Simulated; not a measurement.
Consider Si-vacancy pair (Si on one host W site, one W site vacant) in bcc W, neutral cell. The step: a nearby W atom hops onto the vacant site (Si-vacancy distance between ideal sites 2.76 → 3.18 Å); the atom moves 2.70 Å along (0.49, 0.49, -0.48) of the unit cell; the moving atom starts with neighbours Si at 3.04, the periodic image of the same Si at 3.33; 3 W at 2.74, W at 2.76, 3 W at 2.77, 2 W at 3.15, 2 W at 3.19 Å and ends with Si at 2.75; 2 W at 2.73, 2 W at 2.75, W at 2.76, W at 2.77, 3 W at 3.15, 2 W at 3.20, W at 3.22 Å. DFT values are from the program (plane-wave PAW, 420 eV unless said) in a cell of 36 host sites (3×3×2 cubic cells, so thin along the third axis that the moving atom starts between the Si and its image, which may affect the barrier), spin-restricted, static, with no finite-size correction. Forms of the defect that were not tried may lie lower. For the PBE band: the saddle point's order was not checked, and it lies on a symmetry element of the cell, where a band can be held.

| Level | Forward barrier (eV) | Cost of the band or of the saddle's single point |
|---|---|---|
| CHGNet universal potential (has no charge state), its own band | 0.53 | - |
| PBE, a 2×2×3 k-point mesh shifted by half a step, band relaxed | 1.58 | around 70 core-minutes (rough) |
| PBE, a 3×3×5 k-point mesh shifted by half a step, same geometries | 1.65 | roughly 7 core-minutes |
| r2SCAN at 500 eV, a 2×2×3 k-point mesh shifted by half a step, same geometries | 1.80 | roughly 4 core-minutes |

The program is an electronic-structure code.
